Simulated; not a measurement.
Band offsets of GaP less Si at a (110) junction, both in the zinc blende type on the lattice of Si strained by +3 %, plain interfaces, from a 7/7 superlattice relaxed at PBE. Every level ran on that geometry; hybrids on coarser meshes.

Values marked by level come from PBE (plane waves to 420 eV, PAW); r2SCAN (plane waves to 500 eV, PAW); HSE06 (plane waves to 420 eV, PAW); HSE06 with spin-orbit coupling (plane waves to 420 eV, PAW). Geometries and values that name no level are of the first. Values not marked SOC have no spin–orbit coupling; PBE gaps are too small against experiment. Its k-point mesh 6×4×1, Fermi–Dirac width 0.01 eV. HSE06 ran on meshes of its own (5×4×5, 4×3×1, 4×3×5); its edges and gaps are taken over the mesh and over extra points off it, mostly where PBE has its edges.

| level | valence offset (eV) | conduction offset (eV) | alignment |
|---|---|---|---|
| PBE | -0.37 | +0.33 | type I |
| r2SCAN | -0.42 | +0.51 | type I |
| HSE06 edges, PBE line-up | (withheld) | (withheld) | (withheld) |
| HSE06 | (withheld) | (withheld) | – |
| HSE06+SOC | (withheld) | (withheld) | (withheld) |

Question: Complete the blanks.

Answer: 
- HSE06 edges, PBE line-up, valence offset (eV): -0.46
- HSE06 edges, PBE line-up, conduction offset (eV): +0.59
- HSE06 edges, PBE line-up, alignment: type I
- HSE06, valence offset (eV): -0.45
- HSE06, conduction offset (eV): +0.60
- HSE06+SOC, valence offset (eV): -0.45
- HSE06+SOC, conduction offset (eV): +0.60
- HSE06+SOC, alignment: type I

Against the last row, PBE's valence offset differs by +0.08 eV and its conduction offset by -0.27 eV (PBE less that row).
